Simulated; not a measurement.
## Response to strain in CsPbCl3

Base system: CsPbCl3 in the cubic perovskite structure (space group Pm-3m, No. 221).

```xyz
5
Lattice="5.7356 0.0000 0.0000 0.0000 5.7356 0.0000 0.0000 0.0000 5.7356" Properties=species:S:1:pos:R:3 pbc="T T T"
Cs     0.0000     0.0000     0.0000
Pb     2.8678     2.8678     2.8678
Cl     2.8678     0.0000     2.8678
Cl     0.0000     2.8678     2.8678
Cl     2.8678     2.8678     0.0000
```

Cartesian axes are those of the cell as printed.

Strains are applied to the cell and any free atomic positions relax; under biaxial strain the out-of-plane vector relaxes too.

Method: PBE, PAW, 420 eV (no spin-orbit coupling).

Notes on the quantities. energy relative to the base: free energy F.

```csv
"biaxial strain, plane normal [111], relaxed out of plane (%)",energy relative to the base (meV/atom)
0,0.0
0.5,0.1
1,0.6
1.5,?
2,2.2
2.5,3.5
```

**Question.** Fit ΔE = Aε² + Bε³ (ε in %) to the rows shown and predict the withheld row.

**Answer.** Least squares on the printed values gives A = 0.549 and B = 0.0037 meV/atom (largest residual 0.0 meV/atom); this predicts 1.2 meV/atom, and the run gives 1.2 meV/atom, in agreement.

No phonon test of stability was made. Many cubic perovskites are stable only at high temperature; tilts and polar distortions were not tested. This is not the structure that CsPbCl3 has at room temperature and ambient pressure.
